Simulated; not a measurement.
Zinc-blende LaN (model structure) was calculated with PBE (PAW).

Settings: plane-wave cutoff 500 eV, 12×12×12 k mesh, Fermi–Dirac smearing 0.05 eV, scalar-relativistic PAW data made under PBE.

Cell (relaxed at this level):

```xyz
2
Lattice="0.0000 2.8060 2.8060 2.8060 0.0000 2.8060 2.8060 2.8060 0.0000" Properties=species:S:1:pos:R:3 pbc="T T T"
La     0.0000     0.0000     0.0000
N      1.4030     1.4030     1.4030
```

Task: Give the computed band gap.

Result: 
- band gap = 1.17 eV (on the SCF k mesh)

Note: the relaxation could raise the start's symmetry but not lower it, so the cell can be a saddle point.

Spin–orbit coupling is not included.

Static lattice: no zero-point or thermal effects.

Computing time: around 26 core-seconds (rough).

A model structure was made by putting elements into a prototype or built by hand; it is no filed structure, need not be a known phase, and can be a saddle point held by its symmetry.
